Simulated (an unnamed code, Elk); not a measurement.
An unnamed-code input for a self-consistent single point of a sheet of PtSe2 (3 atoms in the cell) (DFT, LDA (PW92), plane waves, PAW files made with PBE):

Unnamed-code input:
```yaml
crystal:
  lattice:
    - [3.619256, 0.000000, 0.000000]
    - [-1.809628, 3.134368, 0.000000]
    - [0.000000, 0.000000, 16.982038]
  atoms:
    - { symbol: Pt, position: [0.000000, 0.000000, 0.500000] }
    - { symbol: Se, position: [0.333333, 0.666667, 0.587800] }
    - { symbol: Se, position: [0.666667, 0.333333, 0.412200] }
kpoints:
  mp_grid: { grid: [9, 9, 1] }
hamiltonian:
  xc: lda
  pseudopotentials: { paw: { folder: ./paw }, kind: paw }
scf:
  occupations: { method: gaussian, width: 0.01 Ry }
output:
  forces: true
  eigenvalues: true
  stress: true
```

**Question.** Translate this input to Elk.

**Answer.** One input for the same self-consistent single point (others would do too); it leaves out the forces and stress that the unnamed-code input also asks for:

```
tasks
  0

rgkmax
  7.5

gmaxvr
  14.0

nxoapwlo
  1

rmtscf
  0.88

stype
  0

swidth
  0.00499791

maxscl
  100

avec
    6.8394030090   -0.0000000914    0.0000000000
   -3.4197014253    5.9230967982    0.0000000000
    0.0000000000    0.0000000000   32.0914008580

sppath
  './'

atoms
  2
  'Pt.in'
  1
  0.0000000000  0.0000000000  0.5000000000    0.0 0.0 0.0
  'Se.in'
  2
  0.3333333333  0.6666666667  0.5878000000    0.0 0.0 0.0
  0.6666666667  0.3333333333  0.4122000000    0.0 0.0 0.0

ngridk
  9 9 1
```

Basis settings and potentials, where a program has them, do not carry over. This input uses DFT, LDA (PW92), all-electron FP-LAPW, Elk's shipped species files, LAPW+lo basis. LDA parametrisations can differ slightly between programs. The width in Ry is rounded to four decimals.

The starting cell was generated: these elements placed on a structure prototype, without a prior relaxation; it need not be a known phase or ordering of this composition. Its lattice was rescaled in the plane by a random factor within 2.5 % of one.
